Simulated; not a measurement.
A structure of (Ga,V)N alloy cell Ga3VN4 (rock salt start) off equilibrium:

```xyz
16
Lattice="0.0023 5.5410 4.4105 3.9728 0.5712 3.9303 4.6076 5.6755 -0.1207" Properties=species:S:1:pos:R:3 pbc="T T T"
Ga     0.4347    -0.3283    -0.6898
Ga     1.5793     2.4662     0.3600
Ga     1.2786    -0.0754     2.3929
V      4.7211     2.7702     1.2074
Ga    -0.7063     2.4097     2.6317
V      2.7289     5.2620     1.4490
Ga     2.4246     2.7293     3.4785
Ga     3.5633     5.5204     4.5294
N      2.8444     3.3120     1.6323
N      4.0292     6.1209     2.6874
N      3.7035     3.5676     4.7232
N      7.1574     6.4462     3.5279
N      1.7169     6.0518     4.9638
N      5.1738     8.9308     3.7665
N      4.8285     6.3646     5.8023
N      6.0178     9.1782     6.8581
```

These are PBE (plane waves to 420 eV, PAW) values and carry that method's errors. Spin–orbit coupling is left out; the runs are not spin-polarised. Its k-point mesh 5×5×5, Fermi–Dirac width 0.05 eV.

Q: What forces act on the atoms (eV/Å, in the order given), and what is the pressure?

A: 
```tsv
atom	Fx	Fy	Fz
Ga1	-0.087	-0.091	0.219
Ga2	-0.065	0.005	-0.051
Ga3	-0.083	-0.043	-0.063
V4	0.127	0.287	-0.302
Ga5	-0.083	-0.052	-0.061
V6	0.116	0.306	-0.308
Ga7	-0.084	-0.102	0.230
Ga8	-0.054	0.008	-0.051
N9	0.678	0.394	-0.332
N10	-0.419	-0.309	-0.127
N11	0.000	-0.024	-0.042
N12	-0.126	-0.213	0.677
N13	-0.010	-0.004	-0.041
N14	-0.133	-0.219	0.688
N15	0.648	0.380	-0.309
N16	-0.424	-0.322	-0.127
```

Pressure: -2.77 GPa.
